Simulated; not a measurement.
Consider CoSi (space group P2_13, No. 198; a = 4.4307 Å; non-magnetic). Axes: x, y, z lie along the cube axes.

Structures relaxed with PBE, PAW, 420 eV (no SOC).

Base:

Simulated powder pattern, Cu Kα, λ = 1.54184 Å (kinematic, ideal powder, no thermal factors, no anomalous dispersion; the 14 strongest lines at most, above 2 %, up to 2θ = 90°):

```csv
2θ (°),I/Imax (%),hkl
28.49,20,(110)
35.08,16,(111)
40.73,9.4,(200)
45.79,100,(210)
50.45,47,(211)
62.93,5.9,(221)
66.76,3.2,(301)
70.49,9.8,(311)
74.13,2.8,(222)
77.71,5.5,(302)
81.24,29,(312)
88.21,7.0,(400)
```

After one change:

Simulated powder pattern, Cu Kα, λ = 1.54184 Å (kinematic, ideal powder, no thermal factors, no anomalous dispersion; the 14 strongest lines at most, above 2 %, up to 2θ = 90°):

| 2θ (°) | I/Imax (%) |
|---|---|
| 28.33 | 20 |
| 34.88 | 15 |
| 40.49 | 9.1 |
| 45.52 | 100 |
| 50.15 | 48 |
| 62.54 | 5.6 |
| 66.34 | 3.2 |
| 70.04 | 9.9 |
| 73.65 | 2.9 |
| 77.20 | 5.6 |
| 80.69 | 28 |
| 87.59 | 7.1 |

### Question
Which of these changes matches the shifts?
A) isotropic strain +0.56 %
B) uniaxial strain ε_xx = +5.17 %
C) biaxial strain −2.13 %, plane normal [110], relaxed out of plane
D) strain tensor (xx, yy, zz, yz, xz, xy) = (−0.03, +0.72, +2.07, −0.18, −0.51, +0.33) %

### Answer
A, isotropic strain +0.56 %. Its volume per atom is 11.06 Å³ against 10.87 Å³, and its space group is P2_13 (No. 198).

Whether these cells are dynamically stable was not tested. Seeded moments were not kept for the base. All final runs are without spin polarisation.
